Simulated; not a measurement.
Consider a (001) superlattice of 6 double layers of Ge and 6 of AlAs (both in the zinc blende type), in-plane lattice that of Ge; at each interface one plane holds the two anions half and half, in a 1x2 pattern; the cell holds As12Ge24Al12.

Level of theory: PBE (plane waves to 420 eV, PAW). No spin–orbit coupling; PBE gaps are too small against experiment. Its k-point mesh 8×4×1, Fermi–Dirac width 0.01 eV.

Problem. Predict its period and gap.

Solution. 
| Item | Result |
|---|---|
| period | 34.38 Å |
| in-plane lattice vector | 4.078 Å |
| strain of bulk AlAs held on this lattice, in plane and along the normal | +0.66 %, then -0.64 % |
| PBE gap of the superlattice over the mesh and listed points off it | under 0.05 eV |
| slope of the mean potential energy in Ge | +0.5 MV/cm × e |
| slope of the mean potential energy in AlAs | -0.7 MV/cm × e |
